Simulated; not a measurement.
Structure of molten Si$_{48}$N$_{60}$ (periodic cell): The frame is taken from the liquid, at a set temperature of 3300 K (mean kinetic temperature of the stretch 3304 K), run with the CHGNet potential and a short-range wall. N atoms were pushed apart under 1.9 Å during the dynamics, to hinder bonds among them. The volume is set by the preparation, not predicted. It is a model cell: composition and starting density were chosen by hand, and all elements were melted together. Formal charges leave 12 electrons over. Levels lie close to the Fermi energy in this frame, and no moments were tried. The stretch lasted under a few ps.

```
CELL_PARAMETERS angstrom
     10.91452     0.00000     0.00000
      0.00000    10.91452     0.00000
      0.00000     0.00000    10.91452
ATOMIC_POSITIONS crystal
  Si 0.02350 0.83866 0.26767
  Si 0.54723 0.78449 0.84983
  Si 0.41200 0.85339 0.25605
  Si 0.19532 0.51555 0.93430
  Si 0.52819 0.04570 0.47917
  Si 0.98733 0.12732 0.92982
  Si 0.59040 0.36297 0.98205
  Si 0.71374 0.41741 0.14854
  Si 0.54957 0.08589 0.89400
  Si 0.94870 0.63828 0.88165
  Si 0.62653 0.29542 0.74140
  Si 0.66322 0.13802 0.27464
  Si 0.15445 0.78536 0.72097
  Si 0.31296 0.73391 0.87925
  Si 0.85858 0.31963 0.69719
  Si 0.16519 0.73286 0.48383
  Si 0.38714 0.64517 0.09795
  Si 0.89530 0.33247 0.26128
  Si 0.47222 0.08232 0.13259
  Si 0.76252 0.93942 0.27398
  Si 0.22673 0.06568 0.16031
  Si 0.46214 0.28310 0.19902
  Si 0.97709 0.57532 0.30800
  Si 0.09934 0.50579 0.60335
  Si 0.41705 0.37616 0.76291
  Si 0.83601 0.16864 0.13969
  Si 0.37398 0.51585 0.55850
  Si 0.87148 0.85988 0.09959
  Si 0.70771 0.00992 0.72801
  Si 0.15584 0.33659 0.18171
  Si 0.61402 0.84589 0.49716
  Si 0.41211 0.78487 0.53315
  Si 0.69751 0.55113 0.77757
  Si 0.72985 0.65627 0.00344
  Si 0.27407 0.20661 0.93692
  Si 0.87942 0.82954 0.65075
  Si 0.99513 0.06542 0.68723
  Si 0.83083 0.42700 0.53950
  Si 0.34545 0.54426 0.30547
  Si 0.82565 0.14408 0.48486
  Si 0.28852 0.01347 0.69809
  Si 0.61394 0.63239 0.56905
  Si 0.52080 0.36719 0.41947
  Si 0.03113 0.03396 0.18552
  Si 0.11040 0.92389 0.94800
  Si 0.74073 0.66439 0.30860
  Si 0.10998 0.97065 0.55564
  Si 0.40315 0.19584 0.50015
  N  0.93385 0.03996 0.05629
  N  0.00210 0.76649 0.72073
  N  0.46169 0.43681 0.23354
  N  0.11232 0.15744 0.21069
  N  0.73840 0.38082 0.77518
  N  0.34717 0.07024 0.55010
  N  0.74269 0.55302 0.59633
  N  0.25556 0.51474 0.18577
  N  0.86673 0.75639 0.97625
  N  0.34375 0.20208 0.16576
  N  0.38284 0.70526 0.23017
  N  0.82673 0.32738 0.10900
  N  0.50241 0.10923 0.32307
  N  0.23643 0.45722 0.65852
  N  0.72885 0.06361 0.15261
  N  0.97087 0.41146 0.64551
  N  0.37545 0.39487 0.44060
  N  0.74799 0.56907 0.16743
  N  0.51760 0.48671 0.58608
  N  0.80327 0.40105 0.37211
  N  0.14915 0.99101 0.73835
  N  0.61045 0.31371 0.30072
  N  0.33373 0.98330 0.21979
  N  0.80899 0.55791 0.89896
  N  0.01821 0.43807 0.22799
  N  0.77045 0.25643 0.58058
  N  0.25854 0.42476 0.80064
  N  0.31204 0.60627 0.97278
  N  0.06385 0.56586 0.90331
  N  0.33049 0.13832 0.80514
  N  0.08506 0.84423 0.41674
  N  0.54359 0.42774 0.86310
  N  0.97432 0.07840 0.53678
  N  0.61002 0.99659 0.58932
  N  0.85406 0.55695 0.39346
  N  0.12372 0.67097 0.63095
  N  0.85974 0.98490 0.71980
  N  0.64258 0.68659 0.43366
  N  0.07154 0.60763 0.44450
  N  0.27632 0.86210 0.61587
  N  0.27884 0.35251 0.06007
  N  0.53411 0.74873 0.63493
  N  0.47394 0.26427 0.64918
  N  0.14396 0.08265 0.97629
  N  0.96376 0.71034 0.18919
  N  0.45868 0.86899 0.41427
  N  0.72678 0.80601 0.24311
  N  0.73081 0.04245 0.40785
  N  0.63043 0.67178 0.86820
  N  0.92819 0.96381 0.29012
  N  0.66348 0.14052 0.80476
  N  0.57220 0.93764 0.87750
  N  0.11968 0.89299 0.15164
  N  0.34122 0.65081 0.46788
  N  0.51610 0.19959 0.00137
  N  0.45445 0.79306 0.99435
  N  0.96896 0.18600 0.77562
  N  0.15570 0.79597 0.88670
  N  0.86128 0.19456 0.32536
  N  0.73984 0.80026 0.58742
```

Calculation: PBE, scalar-relativistic without spin-orbit coupling (plane waves to 420 eV, PAW). Sampling: the zone centre alone; Fermi-Dirac width 0.1 eV; no spin polarisation. One k-point is coarse where levels lie close to the Fermi energy, as here: forces can move by some tenths of an eV/Å on a denser mesh.

What static pressure (without the ions' kinetic part) does the frame have on this sampling and cutoff?

3.84 GPa

Which atoms bear the largest forces, and how large is the r.m.s. force component?

Si15 (8.74 eV/Å along [0.42, -0.59, 0.69]), Si2 (8.41 eV/Å along [-0.72, 0.67, 0.20]), Si20 (7.87 eV/Å along [0.47, 0.84, 0.28]), Si10 (7.75 eV/Å along [-0.83, 0.56, 0.04]), Si38 (7.51 eV/Å along [-0.22, 0.62, -0.75]), N50 (7.50 eV/Å along [-0.96, 0.04, 0.29]), N69 (7.25 eV/Å along [-1.00, 0.04, -0.06]), N80 (7.16 eV/Å along [-0.52, 0.13, -0.85]). The r.m.s. component is 2.46 eV/Å.
